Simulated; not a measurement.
# CrGe (model structure, from the rocksalt type, Fm-3m, No. 225)

These are PBE-D3(BJ) (plane waves, PAW) values and carry that method's errors. In the relaxed cell an interatomic distance lies near a switch of the dispersion term, which can shift the lattice constant.

Run with plane-wave cutoff 500 eV, 14×14×14 k mesh, Fermi–Dirac smearing 0.05 eV, spin-polarised with parallel moments, scalar-relativistic PAW data made under PBE.

Cell (relaxed at this level):

```cif
data_Cr4Ge4
_chemical_formula_sum 'Ge4 Cr4'
_space_group_name_H-M_alt 'Fm-3m'
_space_group_IT_number 225
_space_group_name_Hall '-F 4 2 3'
_cell_length_a 4.95451
_cell_length_b 4.95451
_cell_length_c 4.95451
_cell_angle_alpha 90.000
_cell_angle_beta 90.000
_cell_angle_gamma 90.000
loop_
_atom_site_label
_atom_site_type_symbol
_atom_site_symmetry_multiplicity
_atom_site_Wyckoff_symbol
_atom_site_fract_x
_atom_site_fract_y
_atom_site_fract_z
_atom_site_occupancy
Ge1 Ge 4 a 0.00000 0.00000 0.00000 1
Cr1 Cr 4 b 0.50000 0.50000 0.50000 1
```
(The calculation used a cell of 2 atoms; values per cell refer to that cell.)

```yaml
magnetic moment (largest site, within a sphere): 2.11 μB
band_gap: none
```

Note: the magnetic order was assumed, not searched for or taken from measurement; the cell keeps the symmetry of its start, so it can be a saddle point.

Moments are spin moments.

Spin–orbit coupling is not included.

A model structure was made by putting elements into a prototype or built by hand; it is no filed structure, need not be a known phase, and can be a saddle point held by its symmetry.
